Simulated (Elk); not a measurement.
Short convergence ladders for Pd (Fm-3m, 1 atom in the cell)

```
CELL_PARAMETERS angstrom
      0.00000     1.95084     1.95084
      1.95084     0.00000     1.95084
      1.95084     1.95084     0.00000
ATOMIC_POSITIONS crystal
  Pd 0.00000 0.00000 0.00000
```

Base method: PBE, all-electron FP-LAPW, Elk's shipped species files, APW+lo basis with extra local orbitals run with Elk.

Base settings: xctype = 20; rgkmax = 8; stype = 3; swidth = 0.00367493 Ha; ngridk = 10 10 10; gmaxvr = 14 1/bohr; nxlo = 2; lorbcnd = true; rmtscf = 0.94; lmaxi = 3.

**The setting gmaxvr**

The mesh stays at the base's, so the ladder's end is converged at best in this setting alone.

Only quantities that move along the ladder and can be compared are tabulated.

```csv
gmaxvr,free energy less the last step's (meV/atom)
8 1/bohr,1.49
10 1/bohr,1.56
12 1/bohr,1.31
14 1/bohr,0.85
16 1/bohr,0.70
20 1/bohr,0.37
24 1/bohr,0.00
```

State of the free energy at the end of the ladder: still drifting one way, by 0.70 meV/atom over the last two steps, so the last step is no safe reference.

**The setting lmaxo**

The mesh stays at the base's, so the ladder's end is converged at best in this setting alone.

Only quantities that move along the ladder and can be compared are tabulated.

| lmaxo | free energy less the last step's (meV/atom) |
|---|---|
| 3 | 1.29 |
| 4 | -2.54 |
| 5 | -1.18 |
| 7 | -0.76 |
| 8 | 0.00 |

State of the free energy at the end of the ladder: still drifting one way, by 1.2 meV/atom over the last two steps, so the last step is no safe reference.

On the base run: the starting cell has typed, rounded lattice constants, without a prior relaxation at this level. Its lattice was rescaled by up to half a per cent. Spin polarisation is off. Values depend on the basis (sphere radii, cutoffs, local orbitals), which need not be converged.
